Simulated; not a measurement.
What Li interstitial (started 1.98 Å from the nearest host atom), symmetric start does to AlN

Base system: a 16-atom supercell of AlN in the wurtzite structure (space group P6_3mc, No. 186; a = 3.107 Å, c = 4.978 Å) at its relaxed geometry.

One thing is altered: one Li atom is added in an open site, starting 1.98 Å from the nearest host atom, atoms relaxed at fixed cell.

The values are results of r2SCAN/PAW, no spin-orbit coupling, not measurements. k-mesh 7×7×7 (Γ-centred); smearing 0.01 eV (Fermi–Dirac).

```json
{
 "pressure": "8.2 GPa (base 0.0 GPa)",
 "largest_displacement_of_a_host_atom_from_its_site_in_the_perfect_cell": "0.18 Å",
 "final_site_of_the_added_atom": "6 N at 1.91–2.48 Å"
}
```

Final structure:

```xyz
17
Lattice="6.2134 0.0000 0.0000 -3.1067 5.3810 0.0000 3.1067 5.3810 4.9785" Properties=species:S:1:pos:R:3 pbc="T T T"
Al     3.0413     7.1368     4.8574
Al     1.5534     9.8651     5.0770
Al     6.2789     7.1368     4.8574
Al     4.6601     9.9407     4.8574
Al     4.6601     6.2946     2.5550
Al     6.2280     3.5789     2.5550
Al     1.5534     6.2778     2.3010
Al     3.0921     3.5789     2.5550
N      3.0980     7.1696     1.7804
N      4.6601     4.4841     1.9873
N      0.0087     7.1696     1.7804
N      1.5534     4.4942     1.7804
N      4.6601     6.2624     4.4368
N      3.0934     8.9760     4.4368
N      7.7668     6.2778     4.1801
N      6.2267     8.9760     4.4368
Li     1.5534     2.6905     1.1506
```

Other magnetic orders, which the real material may have, were not ruled out. The cell is small, so the values are those of an ordered compound at a high defect concentration; dilute-limit values will differ. A case with no gap was solved on a k-mesh chosen for an insulator, which is coarse for it. The defect started on the symmetric site and kept its symmetry, so it may sit on a saddle. Seeded moments were not kept for Li interstitial (started 1.98 Å from the nearest host atom). The defect cell is spin-polarised and ends with 0.9 μB.
